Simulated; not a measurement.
# Pressure series in Se

Start from Se (space group P3_121, No. 152; made of chains).

```xyz
3
Lattice="4.5345 0.0000 0.0000 -2.2673 3.9270 0.0000 0.0000 0.0000 5.0415" Properties=species:S:1:pos:R:3 pbc="T T T"
Se     0.9892     0.0000     4.2012
Se    -0.4946     0.8566     0.8402
Se     1.7727     3.0704     2.5207
```

Cell and atoms are relaxed at each pressure.

Calculations: PBE (PAW; 420 eV plane waves; no spin-orbit coupling).

Computed cases, in order: 0 GPa (base); pressure 3 GPa; pressure 15 GPa; pressure 30 GPa; pressure 50 GPa; pressure 75 GPa; pressure 100 GPa.

Question: Between which two neighbouring cases does the space group change?

Answer: Between pressure 30 GPa (P3_121 (No. 152)) and pressure 50 GPa (R-3m (No. 166)). The whole series: 0 GPa (base): P3_121 (No. 152); pressure 3 GPa: P3_121 (No. 152); pressure 15 GPa: P3_121 (No. 152); pressure 30 GPa: P3_121 (No. 152); pressure 50 GPa: R-3m (No. 166); pressure 75 GPa: R-3m (No. 166); pressure 100 GPa: R-3m (No. 166).

A case with no gap was solved on a k-mesh chosen for an insulator, which is coarse for it. From pressure 15 GPa on, the axis ratios lie over 15 % from the base's, so the cell there is far from its starting form. Load acts through the strain it causes; cell and atoms are relaxed under it. Stability against distortions was not tested. No other phases were tried under pressure. Along this pressure series the chain structure moves steadily towards higher symmetry and reaches it between pressure 30 GPa and pressure 50 GPa; cells beyond that are another form of it. No dispersion term is included, though the crystal is made of layers, chains or molecules, so its spacings can come out too wide.
